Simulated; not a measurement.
Defect: interstitial H in BN (P6_3mc), charge state +1. The step: several atoms move together, H the farthest (a rearrangement that moves the defect's centre by under 1 Å); the atom moves 0.91 Å along (-0.35, -0.35, 0.00) of the unit cell; at the start and at the end the H atom is an interstitial bonded to one host N atom, and the step passes it from that N to a neighbouring one; the moving atom starts with neighbours B at 1.42, 2 B at 1.88; N at 1.01, N at 1.75 Å and ends with B at 1.42, B at 1.87, B at 1.88; N at 1.01, N at 1.75 Å. DFT values are from the program (plane-wave PAW, 420 eV unless said) in a cell of 128 host sites, spin-restricted, static, with no finite-size correction. The host's phase is taken as given; its stability against other phases was not computed. The charge state is imposed; whether it is stable for some Fermi level was not computed. Sites that were not tried may lie lower. For the PBE band: the saddle point's order was not checked, and it lies on a symmetry element of the cell, where a band can be held.

```tsv
Level	Forward barrier (eV)	Cost of the band or of the saddle's single point
PBE, the Γ point alone, band relaxed	0.32	around 13 core-minutes (rough)
PBE, a 2×2×2 k-point mesh shifted by half a step along c, same geometries	0.29	around 100 core-seconds (rough)
r2SCAN at 500 eV, the Γ point alone, same geometries	(withheld)	very roughly 70 core-seconds
HSE06, Γ point alone, same geometries	0.41	about 4 core-minutes (a rough figure)
```

**Question.** Complete the blanks.

**Answer.** 
- r2SCAN at 500 eV, the Γ point alone, same geometries, Forward barrier (eV): 0.43

The program is a first-principles code.
